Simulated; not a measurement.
Cells marked so need not be the phases stable at ambient conditions, and some may be hypothetical.

The gap is the functional's own. No spin-orbit coupling. Mid-gap values are interpolated on the energy grid.

A. KTaO$_{3}$ (Pm-3m, cubic perovskite, 5 atoms a cell, 12.8 Å³ an atom), along the normal of (110)
B. SiO$_{2}$ (I-42d, not sure to be the ambient phase, 6 atoms a cell, 15.0 Å³ an atom), along the normal of (001)
C. TePb (Fm-3m, rock salt, 8 atoms a cell, 33.9 Å³ an atom), along the normal of (100)
D. FeS2 (Pa-3, 12 atoms a cell, 13.1 Å³ an atom), along the normal of (111)

Q: Rank these by mid-gap decay constant of the slowest evanescent state (highest first), as r2SCAN gives it.

A: B (0.55 1/Å), A (0.24 1/Å), D (0.20 1/Å), C (0.07 1/Å)
